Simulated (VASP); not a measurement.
# ZnSe: energy against volume

ZnSe (zinc blende, F-43m, 23.569 Å³/atom and stress up to 0.15 GPa in the relaxed cell, cube axes along x, y and z) under an equal strain ε along all three axes. PBE in VASP (plane waves, PAW), 480 eV, 10×10×10 Γ-centred mesh, Gaussian smearing 0.05 eV; ions are relaxed, or left where forces stay under 0.02 eV/Å, within the symmetry of each cell.

Here V stands for volume and E for E less E0.

| volume (Å³/atom) | E less E0 (meV/atom) | pressure (GPa) |
|---|---|---|
| 22.183 | 17.74 | 4.13 |
| 22.525 | 10.10 | 3.03 |
| 22.869 | 4.65 | 2.00 |
| 23.218 | 1.33 | 1.04 |
| 23.569 | 0.00 | 0.15 |
| 23.925 | 0.58 | -0.68 |
| 24.284 | 2.95 | -1.47 |
| 24.646 | 7.03 | -2.18 |
| 25.012 | 12.72 | -2.84 |
| 25.755 | ? | ? |

Using the third-order Birch-Murnaghan form, a cubic in V^(-2/3), estimate the missing E at V = 25.755 from the other rows, showing the fit.

With u = V^(-2/3) - 0.1217, the rows have u = 0.0049640, 0.0036786, 0.0024181, 0.0011712, -0.0000517, -0.0012615, -0.0024514, -0.0036220, -0.0047767. Least squares gives E = 0.022 + 365.0·u + 639295·u² + 1304909·u³. Residuals (row less fit): -0.007, 0.019, -0.011, 0.001, -0.005, 0.004, 0.000, 0.005, -0.003; standard error 0.011 (degrees of freedom: 5). Its minimum lies at u = -0.0002857, so V0 = (0.1214143)^(-3/2) = 23.64. There d²E/du² = 1276000 and d³E/du³ = 7829000, so B0 = (4/9) × 23.64^(-7/3) × 1276000 × 0.160218 = 56.7 GPa (the last factor turns the table's units into GPa). At the withheld row, u = -0.0070364, so E = 0.022 + 365.0 × (-0.0070364) + 639295 × (-0.0070364)² + 1304909 × (-0.0070364)³ = 28.651 meV/atom. The calculation gives 28.58 meV/atom, 0.071 meV/atom below the prediction (0.2 % of the range of E in the table). The row lies outside the fitted rows, so this is an extrapolation. From the scatter of the fitted rows alone, a prediction at this place has a standard error of 0.045 meV/atom, so the miss is 1.6 times that.

Other structures, which can take over under pressure, weren't tried. The same form fitted to the pressure column gives B0' = 4.5. Rows are the converged runs of the series near zero and its far end; series whose fitted rows scatter by over a few per cent of the range, as at a crossing or softening among them, aren't shown in this form.
